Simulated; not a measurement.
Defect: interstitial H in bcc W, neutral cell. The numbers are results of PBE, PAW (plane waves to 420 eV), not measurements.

Settings: 36 host sites, the relaxed PBE lattice, a 2×2×3 k-point mesh shifted by half a step, smearing 0.10 eV, spin-restricted, no image-charge correction. No zero-point or tunnelling terms. Spin-orbit coupling is left out. Sites that were not tried may lie lower.

The step: a direct jump of one H atom; the atom moves 1.12 Å along (-0.25, -0.25, 0.00) of the unit cell; the moving atom starts with neighbours 4 W at 1.84 Å and ends with 4 W at 1.84 Å. On the band's own sampling the forward barrier is 0.21 eV. Harmonic modes of the moving H atom alone, all others held, come from finite differences of 0.015 Å. The saddle point's order was not checked, and it lies on a symmetry element of the cell, where a band can be held.

### Question
Which three frequencies does the atom have at the start and at the saddle point?

### Answer
start 34.0, 45.6, 45.9 THz; saddle point 25.4i, 45.3 and 62.6 THz.

### Question
What attempt frequency and zero-point change of the barrier follow from these modes alone, and what classical rate at 1000 K?

### Answer
ν = (34.0 × 45.6 × 45.9) / (45.3 × 62.6) ≈ 25 THz. The zero-point energy changes the barrier by h/2 × (107.9 − 125.5) THz = -0.037 eV. The classical rate is ν exp(−0.21/0.0862) ≈ 2e12 s⁻¹. One atom's modes give a rough prefactor, not that of the whole cell.
